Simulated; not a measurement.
# Point defect Zr_Ga in wurtzite GaN

Computed with PBE, PAW (plane waves to 420 eV). The supercell holds 96 host sites (3×2×2 repeats of the 8-atom orthorhombic cell), with a 2×2×2 shifted k-point sampling for the final energies. Site at the start: the Ga site. Charged cells carry a point-charge image correction with potential alignment at far atoms. Dielectric constants: PBE linear response of the host. Host gap at this level: 1.71 eV. A cell of this size leaves errors of a few tenths of an eV. PBE underestimates the host's gap, which shifts levels and can delocalise carriers. Spin–orbit coupling is left out. Each state is the lowest found from its start.

Formation energies E_f are given with the Fermi level at the valence-band maximum. Chemical conditions: Ga-rich (Δμ(Ga) = 0.00 eV, Δμ(Zr) = -2.58 eV, bounded by rock-salt ZrN; only phases computed here count, gases as isolated molecules at 0 K); N-rich (Δμ(Ga) = -0.88 eV, Δμ(Zr) = -3.46 eV, bounded by rock-salt ZrN; only phases computed here count, gases as isolated molecules at 0 K). Reference phases: Ga: alpha gallium, Zr: hcp Zr.

```json
[
 {"charge": "+1", "moment (μB)": "not spin-polarised", "largest move off a lattice site (Å)": "0.11", "image correction with alignment (eV)": "0.31", "E_f, Ga-rich (eV)": "-0.17", "E_f, N-rich (eV)": "-0.17"},
 {"charge": "0*", "moment (μB)": "quenched", "largest move off a lattice site (Å)": "0.11", "image correction with alignment (eV)": "–", "E_f, Ga-rich (eV)": "–", "E_f, N-rich (eV)": "–"},
 {"charge": "−1*", "moment (μB)": "not spin-polarised", "largest move off a lattice site (Å)": "0.11", "image correction with alignment (eV)": "–", "E_f, Ga-rich (eV)": "–", "E_f, N-rich (eV)": "–"}
]
```

* At this level the carrier isn't localised at the defect: at charge 0 electrons occupy the conduction band; at charge −1 electrons occupy the conduction band. Such a state is shallow or no state of the defect, and this cell gives it no level.

Starting moments that weren't kept: charge 0 began with 1 μB and ended with 0.0.

Flagged in the runs: a doubtful potential alignment, a host whose relaxation on this sampling wasn't shown to rest.
